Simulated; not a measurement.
A geometry from early in the relaxation of the (111)B surface of 3C silicon carbide, C-terminated, OH on every top atom (bottom of the slab: 1 H on 1 bottom site).

```yaml
crystal:
  lattice:
    - [3.09713, 0.00000, 0.00000]
    - [-1.54856, 2.68219, 0.00000]
    - [0.00000, 0.00000, 28.00000]
  atoms:
    - { symbol: Si, position: [0.66666, 0.33333, 0.34395] }
    - { symbol: C, position: [0.33333, 0.66667, 0.36653] }
    - { symbol: Si, position: [0.33333, 0.66667, 0.43427] }
    - { symbol: C, position: [0.00000, 0.00000, 0.45685] }
    - { symbol: Si, position: [0.00000, 0.00000, 0.52458] }
    - { symbol: C, position: [0.66666, 0.33333, 0.54716] }
    - { symbol: Si, position: [0.66666, 0.33333, 0.61490] }
    - { symbol: C, position: [0.33333, 0.66667, 0.63747] }
    - { symbol: H, position: [0.66666, 0.33333, 0.29110] }
    - { symbol: O, position: [0.33333, 0.66667, 0.68819] }
    - { symbol: H, position: [0.58518, 0.66667, 0.70890] }
```

Slab: 11 atoms, 11.7 Å thick at the start with caps and adatoms (thin: gaps and levels are the slab's own); k 10x10x1, smearing 0.025 eV, dipole-corrected; one frame; no symmetry held; no spin, no spin-orbit, no U.

### Question
Which of the free atoms feel forces over three tenths of the largest in PBE, and what are they? Held atoms (counted from 1): 1, 2.

### Answer


```
atom  Fx (eV/Å)     Fy     Fz
----  ---------  -----  -----
O10       -1.79  -0.04   2.15
H11        0.73   0.04  -1.22
C8         1.03   0.02  -0.49
```
